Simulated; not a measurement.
System: antifluorite Rb2S. Method: r²SCAN+rVV10 (plane waves, PAW).

Settings: plane-wave cutoff 560 eV, 8×8×8 k mesh, Fermi–Dirac smearing 0.01 eV, scalar-relativistic PAW data made under PBE.

Computed at the level's own relaxed cell.

Problem. Estimate the band gap, smallest direct gap on the k points sampled and lattice parameter a that the calculation returns.

Solution. 
* **band gap**: 2.28 eV
* **smallest direct gap on the k points sampled**: 2.69 eV
* **lattice parameter a**: 7.706 Å

Spin–orbit coupling is not included.

The computed numbers hold no vibrational or temperature effects.

Computing time: around 40 core-seconds (rough).
